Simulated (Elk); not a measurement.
# Short convergence ladders for FeIr (R3m, 2 atoms in the cell)

```yaml
crystal:
  lattice:
    - [1.35163, 0.78037, 4.22853]
    - [-1.35163, 0.78037, 4.22853]
    - [0.00000, -1.56073, 4.22853]
  atoms:
    - { symbol: Fe, position: [0.00394, 0.00394, 0.00394], spin: 4.0 }
    - { symbol: Ir, position: [0.50000, 0.50000, 0.50000], spin: 1.0 }
```
(The spins are starting values, not results.)

Base method: PBEsol, all-electron FP-LAPW, Elk's shipped species files, default APW+lo basis (Elk).

Base settings: xctype = 22; spinpol = true; swidth = 0.00367493 Ha; ngridk = 5 5 5; reducebf = 0.5; nempty = 8 per atom; maxscl = 100; bfcmt = [[0.0, 0.0, -4.0], [0.0, 0.0, -1.0]].

**The setting gmaxvr**

The mesh stays at the base's, so the ladder's end is converged at best in this setting alone.

Only quantities that move along the ladder and can be compared are tabulated.

| gmaxvr | free energy less the last step's (meV/atom) |
|---|---|
| 8 1/bohr | 1.69 |
| 10 1/bohr | 1.35 |
| 12 1/bohr | 1.09 |
| 14 1/bohr | 0.70 |
| 16 1/bohr | 0.58 |
| 20 1/bohr | 0.29 |
| 24 1/bohr | 0.00 |

State of the free energy at the end of the ladder: still drifting one way, by 0.58 meV/atom over the last two steps, so the last step is no safe reference.

**The setting lmaxapw**

The mesh stays at the base's, so the ladder's end is converged at best in this setting alone.

Only quantities that move along the ladder and can be compared are tabulated.

| lmaxapw | free energy less the last step's (meV/atom) |
|---|---|
| 6 | -125.88 |
| 7 | -36.21 |
| 9 | -1.03 |
| 10 | -0.10 |
| 12 | 0.02 |
| 14 | 0.00 |

Coarsest lmaxapw that holds the free energy within 5 meV/atom of the last step, with all finer ones: 9; the step before is off by 36 meV/atom.

**The setting lmaxo**

The mesh stays at the base's, so the ladder's end is converged at best in this setting alone.

Only quantities that move along the ladder and can be compared are tabulated.

```tsv
lmaxo	free energy less the last step's (meV/atom)	net moment (μB/atom)
3	4.47	1.326
4	16.61	1.277
5	4.62	1.285
7	0.23	1.277
8	0.00	1.277
```

Coarsest lmaxo that holds the net moment within 0.01 μB/atom of the last step, with all finer ones: 4; the step before is off by 0.049 μB/atom.

Coarsest lmaxo that holds the free energy within 1 meV/atom of the last step, with all finer ones: 7; the step before is off by 4.6 meV/atom.

On the base run: the starting cell comes from a database of computed structures (which also holds hypothetical and non-ambient phases and stackings), without a prior relaxation at this level. Its lattice was rescaled by up to half a per cent. One atom was moved a little off its site on purpose. With one magnetic atom in the cell only a parallel order is possible. Values depend on the basis (sphere radii, cutoffs, local orbitals), which need not be converged. Without a gap this mesh is coarse (it stands for a supercell whose shortest vector is 14 Å).
